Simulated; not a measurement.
# A computed series for TaP: element substitutions

The reference is TaP (space group I4_1md, No. 109; a = 3.310 Å, c = 11.272 Å; a cell from a computed database, its experimental status unchecked).

Each row replaces one element on all its sites; cell and atoms are relaxed.

The values are results of PBEsol, no spin-orbit coupling, not measurements.

| case | volume per atom | c/a ratio |
|---|---|---|
| base | 15.44 Å³ | 3.406 |
| Ta → Ga | 16.55 Å³ | 3.198 |
| Ta → Nb | 15.56 Å³ | 3.399 |
| P → Si | 16.65 Å³ | 3.429 |

No phonon test of stability was made. As relaxed here, GaP and TaSi are hypothetical phases, not in the database extracts checked. All final runs are without spin polarisation. TaSi has a high density of states at the Fermi level and may be magnetic at this level.
